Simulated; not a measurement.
The structure below was relaxed with plane-wave PAW DFT at the PBEsol level (unnamed code 420 eV), no SOC.

Space group F-43m (No. 216); a = 5.634 Å, b = 5.634 Å, c = 5.634 Å, α = 90.00°, β = 90.00°, γ = 90.00°

| atom | site | symmetry | x | y | z |
|---|---|---|---|---|---|
| Se | 4c | -43m | 0.2500 | 0.2500 | 0.2500 |
| Zn | 4a | -43m | 0.0000 | 0.0000 | 0.0000 |

Task: Write out a cell with all atoms.

Result: 
```xyz
8
Lattice="5.6335 0.0000 0.0000 0.0000 5.6335 0.0000 0.0000 0.0000 5.6335" Properties=species:S:1:pos:R:3 pbc="T T T"
Se     1.4084     1.4084     1.4084
Zn     0.0000     0.0000     0.0000
Se     1.4084     4.2251     4.2251
Zn     0.0000     2.8168     2.8168
Se     4.2251     1.4084     4.2251
Zn     2.8168     0.0000     2.8168
Se     4.2251     4.2251     1.4084
Zn     2.8168     2.8168     0.0000
```
This is the conventional cell.

Swap products start from the parent's structure and symmetry; they can be hypothetical, and stability was not tested.
